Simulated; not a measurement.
A bare Ag wire along [100], 13 atoms a period, off equilibrium:

```yaml
crystal:
  lattice:
    - [19.50000, 0.00000, 0.00000]
    - [0.00000, 19.50000, 0.00000]
    - [0.00000, 0.00000, 4.15000]
  atoms:
    - { symbol: Ag, position: [0.28718, 0.50000, 0.00000] }
    - { symbol: Ag, position: [0.39359, 0.39359, 0.00000] }
    - { symbol: Ag, position: [0.39359, 0.50000, 0.50000] }
    - { symbol: Ag, position: [0.39359, 0.60641, 0.00000] }
    - { symbol: Ag, position: [0.50000, 0.28718, 0.00000] }
    - { symbol: Ag, position: [0.50000, 0.39359, 0.50000] }
    - { symbol: Ag, position: [0.50000, 0.50000, 0.00000] }
    - { symbol: Ag, position: [0.50000, 0.60641, 0.50000] }
    - { symbol: Ag, position: [0.50000, 0.71282, 0.00000] }
    - { symbol: Ag, position: [0.60641, 0.39359, 0.00000] }
    - { symbol: Ag, position: [0.60641, 0.50000, 0.50000] }
    - { symbol: Ag, position: [0.60641, 0.60641, 0.00000] }
    - { symbol: Ag, position: [0.71282, 0.50000, 0.00000] }
```

All values below come from PBE (plane waves to 420 eV, PAW). Mesh 1×1×16. No spin polarisation. One-dimensional cell, images about 11 Å apart. An idealised model, cut from the bulk lattice. Values not marked SOC lack spin–orbit coupling. Fermi–Dirac width 0.05 eV.

What forces act on the atoms (eV/Å, in the order given)?


| atom | Fx | Fy | Fz |
|---|---|---|---|
| Ag1 | 0.666 | 0.000 | 0.000 |
| Ag2 | 0.160 | 0.160 | 0.000 |
| Ag3 | -0.342 | 0.000 | 0.000 |
| Ag4 | 0.160 | -0.160 | 0.000 |
| Ag5 | 0.000 | 0.666 | 0.000 |
| Ag6 | 0.000 | -0.342 | 0.000 |
| Ag7 | 0.000 | 0.000 | 0.000 |
| Ag8 | 0.000 | 0.342 | 0.000 |
| Ag9 | 0.000 | -0.666 | 0.000 |
| Ag10 | -0.160 | 0.160 | 0.000 |
| Ag11 | 0.342 | 0.000 | 0.000 |
| Ag12 | -0.160 | -0.160 | 0.000 |
| Ag13 | -0.666 | 0.000 | 0.000 |
